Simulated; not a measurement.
O interstitial (zinc-blende InP host)

Method: PBE, PAW (plane waves to 420 eV). A supercell of 64 sites (2×2×2 repeats of a cell of 8 atoms) was used; the energies come from a 2×2×2 shifted sampling of its zone. Site at the start: void with 4P nearest. Finite-size correction: monopole term and site-potential alignment. Dielectric constants: PBE linear response of the host. Host gap at this level: 0.44 eV. Finite-size and sampling errors can reach tenths of an eV here. The semilocal functional narrows the gap, so deep levels can fall outside it. Spin–orbit coupling is left out, which matters for these heavy elements. Each state is the lowest found from its start.

Formation energies E_f are given with the Fermi level at the valence-band maximum. Chemical conditions: In-rich (Δμ(O) = -2.59 eV, bounded by bixbyite In2O3; only phases computed here count, gases as isolated molecules at 0 K); P-rich (Δμ(O) = -2.69 eV, bounded by P2O5 (Pnma); only phases computed here count, gases as isolated molecules at 0 K). Reference phases: O: O2 molecule in a box.

The name describes the start; the neighbours show where the atoms ended.

Charges with a result: +1, 0, −1, −2. Others weren't obtained, and one of them could lie lower, also by skipping a charge.

```tsv
charge	moment (μB)	largest move off a lattice site (Å)	neighbours of the last O atom of the defect at the end (Å)	image correction with alignment (eV)	E_f, In-rich (eV)	E_f, P-rich (eV)
+1†	fractional	0.33	In 2.25, In 2.25, In 2.25, In 2.26	0.02	–	–
0†	not spin-polarised	0.32	In 2.26, In 2.26, In 2.26, In 2.26	0.00	–	–
−1†	fractional	0.33	In 2.26, In 2.26, In 2.26, In 2.26	0.09	–	–
−2	not spin-polarised	0.33	In 2.25, In 2.25, In 2.25, In 2.25	0.30	3.76	3.86
```

† Not settled in this cell, so no level is given: charge +1: fractional moment, a level filled in part, carriers not clearly localised, level within 0.1 eV of a band edge or past it; charge 0: a level filled in part, carriers not clearly localised, level within 0.1 eV of a band edge or past it; charge −1: fractional moment, a level filled in part, carriers not clearly localised.

All rows have O in a void among four In atoms. O bridging an In–P bond isn't among them and could lie lower, above all for the neutral defect.

Flagged in the runs: a doubtful potential alignment.
